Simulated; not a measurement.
Unnamed-code run on BaAlSiH (P3m1, 4 atoms in the cell): self-consistent single point.

Method of the run: PBEsol, default PAW files made with PBE (plane waves; the unnamed code).

The change in words: lattice scaled by 0.98; basis.ecutwfc: 420 eV → 630 eV. Reference geometry:
```xyz
4
Lattice="4.3126 0.0000 0.0000 -2.1563 3.7348 0.0000 0.0000 0.0000 5.2362" Properties=species:S:1:pos:R:3 pbc="T T T"
Ba     0.0000     0.0000     0.0523
Al     2.1563     1.2449     2.4362
Si     0.0000     2.4899     2.8397
H      2.1563     1.2449     0.7064
```

Reference input (self-consistent single point, DFT, PBEsol, plane waves, default PAW files made with PBE): basis.ecutwfc = 420 eV; kpoints.mp_grid.grid = 7 7 5; hamiltonian.xc = pbesol; hamiltonian.pseudopotentials = {kind: paw} (the program's default PAW files); scf.occupations.method = fermi_dirac; scf.occupations.width = 0.02 eV. This run's input differs from it in these lines:

Unnamed-code input:
```diff
@@ -2,5 +2,5 @@
   lattice:
-    - [4.312559, 0.000000, 0.000000]
-    - [-2.156279, 3.734785, 0.000000]
-    - [0.000000, 0.000000, 5.236237]
+    - [4.226308, 0.000000, 0.000000]
+    - [-2.113153, 3.660089, 0.000000]
+    - [0.000000, 0.000000, 5.131512]
   atoms:
@@ -11,3 +11,3 @@
 basis:
-  ecutwfc: 420.0
+  ecutwfc: 630.0
 kpoints:
```

Output, abridged:

```
SCF iter   1: F=—  HF=-7026.196983 eV  |F-HF|=—  |Δ(HF+E_count)|=         —  Δρ=4.62e-3  dr2=2.12e-2  ethr=1.77e-3  ⟨swp⟩=7.9  Hψ=3255  notcnv=0
all-band conjugate gradients solve this SCF's bands
preconditioner: auto → Resta (q_TF=auto, 2.131 Å⁻¹)
SCF iter   2: F=—  HF=-7026.191401 eV  |F-HF|=—  |Δ(HF+E_count)|=   5.58e-3  Δρ=2.25e-3  dr2=5.02e-3  ethr=1.18e-4  ⟨swp⟩=2.4  Hψ=863  notcnv=0
SCF iter   3: F=—  HF=-7026.190174 eV  |F-HF|=—  |Δ(HF+E_count)|=   1.23e-3  Δρ=2.87e-4  dr2=7.76e-5  ethr=2.79e-5  ⟨swp⟩=2.4  Hψ=711  notcnv=0
SCF iter   4: F=—  HF=-7026.190178 eV  |F-HF|=—  |Δ(HF+E_count)|=   4.10e-6  Δρ=8.25e-5  dr2=1.01e-5  ethr=4.31e-7  ⟨swp⟩=2.4  Hψ=626  notcnv=0
SCF iter   5: F=—  HF=-7026.190178 eV  |F-HF|=—  |Δ(HF+E_count)|=   7.03e-7  Δρ=1.71e-5  dr2=3.00e-7  ethr=5.62e-8  ⟨swp⟩=2.8  Hψ=648  notcnv=0
SCF iter   6: F=-7026.190178 eV  HF=-7026.190178 eV  |F-HF|=3.28e-9  |Δ(HF+E_count)|=   9.81e-8  Δρ=3.68e-6  dr2=1.07e-8  ethr=5.56e-10  ⟨swp⟩=5.0  Hψ=2087  notcnv=0
SCF 1 converged in 6 iterations: F = -7026.190178 eV  dr2 = 1.07e-8
Free energy (F): -7026.190178 eV
Internal energy: -7026.190178 eV  (E = F + TS)
E sigma→0 (E₀):  -7026.190178 eV
Fermi energy:    7.740687 eV
--- Forces (eV/Å), atoms counted from 1 ---
  atom   1  Ba    -0.00000000    -0.00000000    -0.16419927
  atom   2  Al    -0.00000000     0.00000000     0.37005214
  atom   3  Si    -0.00000000    -0.00000000     0.10592468
  atom   4  H     -0.00000000    -0.00000000    -0.31175765
--- Stress (GPa, compression-positive) ---
        2.714959      -0.000000       0.000000
       -0.000000       2.714959      -0.000000
        0.000000      -0.000000       1.059566
  P = ⅓ Tr σ = 2.1632 GPa (21.632 kbar)
  The stress holds the Pulay correction. Without it, at fixed plane waves, as pw.x and ABINIT print it: P = 2.1623 GPa
```

The run converged in 6 iterations. Against the reference run the free energy rises by 1.6 meV/atom (a net figure: the higher cutoff lowers the energy and offsets part of the rise from compression), the pressure goes from -1.41 to 2.16 GPa, the largest force goes from 0.200 to 0.370 eV/Å and the gap on the mesh hardly changes (0.885 to 0.893 eV).

The starting cell comes from a database of computed structures (which also holds hypothetical and non-ambient phases and stackings), without a prior relaxation at this level. Its lattice was rescaled by up to half a per cent. One atom was moved a little off its site on purpose. For this run, on top of that: lattice scaled by 0.98. The unnamed code's pressure includes its estimate of the finite-basis (Pulay) stress.
